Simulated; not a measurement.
**Several settings converged on a (111) slab of Rb2S (cut from a parent of space group no. 225; 6 atoms in the cell)**

```yaml
crystal:
  lattice:
    - [5.51589, 0.00000, 0.00000]
    - [2.75795, 4.77690, 0.00000]
    - [0.00000, 0.00000, 20.75562]
  atoms:
    - { symbol: Rb, position: [0.66667, 0.66667, 0.44576] }
    - { symbol: Rb, position: [0.00000, 0.00000, 0.33726] }
    - { symbol: Rb, position: [0.00000, 0.00000, 0.66274] }
    - { symbol: Rb, position: [0.33333, 0.33333, 0.55425] }
    - { symbol: S, position: [0.33333, 0.33333, 0.39151] }
    - { symbol: S, position: [0.66667, 0.66667, 0.60850] }
```

Base method: LDA (PW92), default PAW files made with PBE (plane waves).

Base settings: basis.ecutwfc = 420 eV; kpoints.mp_grid.grid = 5 5 1; hamiltonian.xc = lda; hamiltonian.pseudopotentials = {kind: paw} (the program's default PAW files); scf.occupations.method = fermi_dirac; scf.occupations.width = 0.05 eV.

The count of work is k-points × plane waves × bands × iterations; it is no time. Core times come from one kind of shared machine, to one figure; runs under 30 s give none.

**The vacuum**

The mesh stays at the base's, so the ladder's end is converged at best in this setting alone.

Only quantities that move along the ladder and can be compared are tabulated.

| vacuum between outermost atoms (Å) | free energy less the last step's (meV/atom) | largest difference of a force vector from the last step's (eV/Å) | gap on the mesh (eV) | count of work / last |
|---|---|---|---|---|
| 3.0 | 47.93 | 0.778 | 1.565 | 0.23 |
| 4.0 | 6.57 | 0.041 | 1.350 | 0.25 |
| 5.0 | 1.60 | 0.010 | 1.339 | 0.28 |
| 6.0 | 0.43 | 0.005 | 1.414 | 0.35 |
| 7.0 | 0.13 | 0.002 | 1.497 | 0.33 |
| 8.0 | 0.05 | 0.001 | 1.564 | 0.35 |
| 10.0 | 0.01 | 0.001 | 1.640 | 0.40 |
| 12.0 | 0.01 | 0.000 | 1.669 | 0.45 |
| 14.0 | 0.01 | 0.001 | 1.678 | 0.49 |
| 17.0 | 0.01 | 0.000 | 1.681 | 0.57 |
| 20.0 | 0.01 | 0.000 | 1.682 | 0.64 |
| 25.0 | 0.00 | 0.000 | 1.682 | 0.76 |
| 30.0 | 0.00 | 0.000 | 1.682 | 1.0 |

Smallest vacuum between outermost atoms (Å) that holds the gap on the mesh within 0.01 eV of the last step, with all finer ones: 14.0; the step before is off by 0.013 eV.

Smallest vacuum between outermost atoms (Å) that holds the free energy within 5 meV/atom of the last step, with all finer ones: 5.0, at 0.28 of the last step's count of work; the step before is off by 6.6 meV/atom.

Smallest vacuum between outermost atoms (Å) that holds the forces within 0.02 eV/Å of the last step, with all finer ones: 5.0, at 0.28 of the last step's count of work; the step before is off by 0.041 eV/Å.

**The plane-wave cutoff**

The mesh stays at the base's, so the ladder's end is converged at best in this setting alone.

Only quantities that move along the ladder and can be compared are tabulated.

```tsv
basis.ecutwfc	free energy less the last step's (meV/atom)	count of work / last
210 eV	146.39	0.13
250 eV	35.41	0.16
295 eV	6.90	0.21
355 eV	0.89	0.28
420 eV	0.30	0.35
505 eV	0.14	0.47
630 eV	0.02	0.65
840 eV	0.00	1.0
```

Coarsest basis.ecutwfc that holds the free energy within 5 meV/atom of the last step, with all finer ones: 355 eV, at 0.28 of the last step's count of work; the step before is off by 6.9 meV/atom.

**The depth of the relaxed slab**

On a (111) slab of Rb2S (cut from a parent of space group no. 225; 3 atoms in the cell), and deeper slabs.

In this ladder: relax = atoms; relax.f_tol = 0.02 eV/Å.

Surface energy = (E_slab − N e_bulk)/2A, with e_bulk from the bulk crystal on its finest mesh (104 k-points); errors per atom of slab and bulk, whose meshes differ, grow with N.

The mesh stays at the base's, so the ladder's end is converged at best in this setting alone.

Only quantities that move along the ladder and can be compared are tabulated.

```tsv
atoms	surface energy (J/m²)	gap on the mesh (eV)	relaxation steps	core time / last (rough)
3	0.218	1.760	4	–
9	0.186	1.816	5	0.4
12	0.172	1.821	6	0.8
15	0.157	1.830	7	1
```

State of the surface energy at the end of the ladder: still drifting one way, by 0.030 J/m² over the last two steps, so the last step is no safe reference. The fall is nearly even per added atom, the mark of a mismatch in energy per atom between the slabs and the bulk reference; it should not be read as a real effect of depth, and no row is a converged surface energy.

Smallest size that holds the gap on the mesh within 0.05 eV of the last step, with all finer ones: 9, at about 0.4 of the last step's time; the step before is off by 0.070 eV.

On the base run: the starting cell comes from a database of computed structures (which also holds hypothetical and non-ambient phases and stackings), without a prior relaxation at this level. The slab is cut from that crystal, and its faces are unrelaxed. Its lattice was rescaled by up to half a per cent. Spin polarisation is off, though cut faces can carry moments; a gap of a slab can lie between surface states.

Keys are those of the program.
